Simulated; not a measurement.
## Step by step: formation energy of TiZn(CuS2)2 (I-4) from the elements

Consider the formation energy of TiZn(CuS2)2 (I-4) from the elements. Reaction: 4 S (Fddd) + Ti (hcp) + Zn (hcp) + 2 Cu (fcc) → TiZn(CuS2)2 (I-4). The sign is products less reactants. The value is per atom of the solid.

TiZn(CuS2)2 (I-4), 8 atoms in the cell; this is a cell whose start was taken from, or built on, an entry of a structure database, and that this text hasn't matched to a measured one; spin state with PBE: run without spin. Conventional cell: a = b = 5.2884 Å, c = 10.5806 Å, α = β = γ = 90.00°.

The program with PAW potentials; structures come from PBE+D3(BJ) relaxations, nuclei static, no net charge. The program runs with its default PAW set. Other levels take these structures. The lattices are those relaxed with PBE+D3(BJ), so at other levels the solids can be strained, which adds to the spread. Larger cells are relaxed from a start prepared with the learned potential CHGNet, on a coarser mesh till forces fall under 0.03 eV/Å, which some starts already meet. No Hubbard U is applied.

Total energies of the cells in eV, at zero smearing width. They compare only within one column; the weights balance every element.

```
cell               atoms  weight     r2SCAN+D4           LDA
-----------------  -----  ------  ------------  ------------
TiZn(CuS2)2 (I-4)      8      +8  -22724.09834  -22292.23181
S (Fddd)              32      −1  -28989.14945  -27823.41661
Ti (hcp)               2      −4   -5008.85099   -4900.59266
Zn (hcp)               2      −4   -6651.58269   -6492.49100
Cu (fcc)               1     −16   -6631.43819   -6555.71271
```

r2SCAN+D4: 8 × (-22724.09834) − (-28989.14945) − 4 × (-5008.85099) − 4 × (-6651.58269) − 16 × (-6631.43819) = -58.891 eV; dividing by 64 atoms gives -0.92 eV/atom.

LDA: 8 × (-22292.23181) − (-27823.41661) − 4 × (-4900.59266) − 4 × (-6492.49100) − 16 × (-6555.71271) = -50.700 eV; dividing by 64 atoms gives -0.79 eV/atom.

What follows from the r2SCAN+D4 value: A formula unit of TiZn(CuS2)2 has 8 atoms, so it forms with -0.9202 × 8 = -7.362 eV, or -710.3 kJ/mol at 96.485 kJ/mol per eV.
